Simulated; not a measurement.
Input and output of a self-consistent single point for BaZrS3 (Pnma, 20 atoms in the cell) (unnamed code).

Method: PBE+U, PAW files (plane waves; the unnamed code).

```xyz
20
Lattice="7.1730 0.0000 0.0000 0.0000 10.0960 0.0000 0.0000 0.0000 7.1017" Properties=species:S:1:pos:R:3 pbc="T T T"
Ba     0.3087     2.5240     0.0621
Ba     6.8644     7.5720     7.0396
Ba     3.2779     7.5720     3.6130
Ba     3.8952     2.5240     3.4887
Zr     0.0000     0.0000     3.5509
Zr     3.5865     0.0000     0.0000
Zr     3.5865     5.0480     0.0000
Zr     0.0000     5.0480     3.5509
S      7.1311     2.5240     3.9833
S      0.0419     7.5720     3.1184
S      3.6284     7.5720     0.4325
S      3.5446     2.5240     6.6692
S      1.5297     9.7748     5.5863
S      5.6433     0.3213     1.5154
S      2.0568     0.3213     2.0355
S      5.1162     9.7748     5.0662
S      5.1162     5.3693     5.0662
S      2.0568     4.7268     2.0355
S      5.6433     4.7268     1.5154
S      1.5297     5.3693     5.5863
```

Reference input (self-consistent single point, DFT, PBE, plane waves, PAW files): kpoints.mp_grid.grid = 3 2 3; kpoints.mp_grid.shift = 0.5 0.5 0.5; hamiltonian.xc = pbe; hamiltonian.pseudopotentials = {kind: paw} (the program's default PAW files); scf.occupations.method = fermi_dirac; scf.occupations.width = 0.05 eV. This run's input differs from it in these lines:

Unnamed-code input:
```diff
@@ -31,2 +31,6 @@
   pseudopotentials: { paw: { folder: ./paw }, kind: paw }
+  hubbard:
+    sites:
+      - { species: Zr, l: d, u_eff: 7.0 }
+    projectors: ortho-atomic
 scf:
```

The program printed (abridged):

```
SCF iter   1: F=—  HF=-51374.164246 eV  |F-HF|=—  |Δ(HF+E_count)|=         —  Δρ=3.54e-2  dr2=1.46e1  ethr=3.10e-3  ⟨swp⟩=10.5  Hψ=2196  notcnv=0
all-band conjugate gradients solve this SCF's bands
preconditioner: auto → Resta (q_TF=auto, 2.246 Å⁻¹)
SCF iter   2: F=—  HF=-51370.893138 eV  |F-HF|=—  |Δ(HF+E_count)|=    3.27e0  Δρ=1.89e-2  dr2=3.20e0  ethr=3.10e-3  ⟨swp⟩=4.8  Hψ=846  notcnv=0  defer=56
   [... lines left out ...]
SCF iter   6: F=—  HF=-51370.934540 eV  |F-HF|=—  |Δ(HF+E_count)|=   4.97e-4  Δρ=1.09e-4  dr2=1.07e-4  ethr=1.48e-6  ⟨swp⟩=3.2  Hψ=606  notcnv=0  defer=56
SCF iter   7: F=—  HF=-51370.934557 eV  |F-HF|=—  |Δ(HF+E_count)|=   1.69e-5  Δρ=1.87e-5  dr2=2.51e-6  ethr=6.66e-8  ⟨swp⟩=3.0  Hψ=709  notcnv=0  defer=56
SCF iter   8: F=—  HF=-51370.934963 eV  |F-HF|=—  |Δ(HF+E_count)|=   4.07e-4  Δρ=4.95e-6  dr2=2.18e-7  ethr=1.57e-9  ⟨swp⟩=2.0  Hψ=632  notcnv=0  defer=56
SCF iter   9: F=-51370.934964 eV  HF=-51370.934964 eV  |F-HF|=6.84e-10  |Δ(HF+E_count)|=   2.47e-7  Δρ=1.50e-6  dr2=1.73e-8  ethr=6.25e-11  ⟨swp⟩=19.2  Hψ=2714  notcnv=0
SCF 1 converged in 9 iterations: F = -51370.934964 eV  dr2 = 1.73e-8
Free energy (F): -51370.934964 eV
Internal energy: -51370.934964 eV  (E = F + TS)
E sigma→0 (E₀):  -51370.934964 eV
Fermi energy:    8.533544 eV
--- Forces (eV/Å), atoms counted from 1 ---
  atom   1  Ba     0.01412837     0.00000000     0.01032580
  atom   2  Ba    -0.01412837     0.00000000    -0.01032580
  atom   3  Ba    -0.01412837     0.00000000     0.01032580
  atom   4  Ba     0.01412837     0.00000000    -0.01032580
  atom   5  Zr     0.00000000     0.00000000    -0.00000000
  atom   6  Zr     0.00000000     0.00000000     0.00000000
  atom   7  Zr     0.00000000     0.00000000     0.00000000
  atom   8  Zr     0.00000000     0.00000000     0.00000000
  atom   9  S     -0.09912696     0.00000000     0.24204169
   [... lines left out ...]
--- Stress (GPa, compression-positive) ---
        1.700002       0.000000       0.000000
        0.000000       1.826606       0.000000
        0.000000       0.000000       1.788949
  P = ⅓ Tr σ = 1.7719 GPa (17.719 kbar)
  The stress holds the Pulay correction. Without it, at fixed plane waves, as pw.x and ABINIT print it: P = 1.7590 GPa
Occupation matrices written to occupation_matrices
```

The run converged in 9 iterations. Against the reference run the pressure goes from -1.23 to 1.77 GPa, the largest force goes from 0.058 to 0.279 eV/Å and the gap on the mesh goes from 1.529 to 2.705 eV.

The starting cell comes from a database of computed structures (which also holds hypothetical and non-ambient phases and stackings), without a prior relaxation at this level. Its lattice was rescaled by a random factor within 2.5 % of one. Spin polarisation is off. The U value is a test value, set on a Zr d shell that is formally empty (Zr⁴⁺). The unnamed code's pressure includes its estimate of the finite-basis (Pulay) stress. The shifted mesh does not hold Γ, so a gap read on it misses any band edge there.
